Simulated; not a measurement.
## Amorphous silicon (Si64)

Preparation: random packing, a CHGNet melt and quench, and a DFT relaxation. The hot cell started wider than the set density and was brought back towards it in steps. It is the lowest in DFT energy of 2 quenches. It is a model cell: composition and starting density were chosen by hand, and all elements were melted together. No dispersion term was used.

Level of theory: PBE, scalar-relativistic without spin-orbit coupling (plane waves to 420 eV, PAW). Geometry, pressure, stress and energy are those of the PBE run. Its sampling: a 2×2×2 Γ-centred mesh; Fermi-Dirac width 0.05 eV; no spin polarisation. The levels at the Fermi energy are partly filled. A closed spacing in one fast-quenched cell at PBE doesn't show the material to be a metal.

- Number of atoms in the cell = 64
- Density (held, not predicted) = 2.35 g/cm^3
- Volume per atom = 19.83 Å³
- Pressure on a 2×2×2 Γ-centred mesh = 1.31 GPa
- Largest force and stress component on that mesh (the relaxation ran on one k-point at (1/4, 1/4, 1/4)) = 0.24 eV/Å and 1.4 GPa
- Energy relative to silicon (lowest mix at this level among the phases computed, not always the ambient ones) = 0.267 eV/atom
- Gap on a 2×2×2 Γ-centred mesh (PBE) = within the smearing (under twice its width)

Cut-offs for bonds: Si-Si 2.70 Å.

| Property | Result |
|---|---|
| Mean coordination of Si | 4.06 (2 with 3, 56 with 4, 6 with 5) |
| Mean Si-Si bond | 2.384 Å (spread 0.066 Å, 130 counted) |
| Bond angle at Si | mean 107.7°, spread 16.8° |

Its density started from a set value of 2.35 g/cm³. Cooling (nominally 58 K/ps over its main leg) ran many orders faster than in experiment, which tends to leave more defects and strain. Values belong to this one cell and scatter from quench to quench. The volume was held where the preparation left it and the shape relaxed, at a PBE pressure of 1.3 GPa. Stress components on the final sampling reach 1.4 GPa. On a 2×2×2 Γ-centred mesh force components of up to 0.24 eV/Å stay, since the relaxation ran on one k-point at (1/4, 1/4, 1/4).
